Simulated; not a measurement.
Base system: ZrO$_{2}$ (space group Pca2_1, No. 29).

```xyz
12
Lattice="5.2566 0.0000 0.0000 0.0000 5.0501 0.0000 0.0000 0.0000 5.0704" Properties=species:S:1:pos:R:3 pbc="T T T"
Zr     0.1649     1.3495     1.2539
Zr     5.0918     3.7006     3.7891
Zr     2.7932     3.7006     1.2539
Zr     2.4635     1.3495     3.7891
O      1.9302     0.3539     0.5512
O      3.3265     4.6963     3.0864
O      4.5585     4.6963     0.5512
O      0.6981     0.3539     3.0864
O      1.2199     2.7180     5.0704
O      4.0367     2.3321     2.5352
O      3.8483     2.3321     5.0704
O      1.4084     2.7180     2.5352
```

Cartesian axes are those of the cell as printed.

The values are results of PBEsol, PAW, 420 eV (no spin-orbit coupling), not measurements.

Perturbation: tensor shear ε_xz = −2.85 % (engineering shear γ = -0.0570); the atoms relax in the strained cell.

**Question.** What does the calculation give for the largest internal atomic displacement after the change?

**Answer.** The largest internal atomic displacement is 0.033 Å.

**Question.** How does this affect the energy relative to the base?

**Answer.** The energy grows by 9.6 meV/atom.

**Question.** How does this affect the stress?

**Answer.** The stress (xx, yy, zz, yz, xz, xy; compression positive) amounts to (0.98, 0.86, 1.14, 0.00, 4.65, 0.00) GPa.

Whether these cells are dynamically stable was not tested. This is not the structure that ZrO2 has at room temperature and ambient pressure.
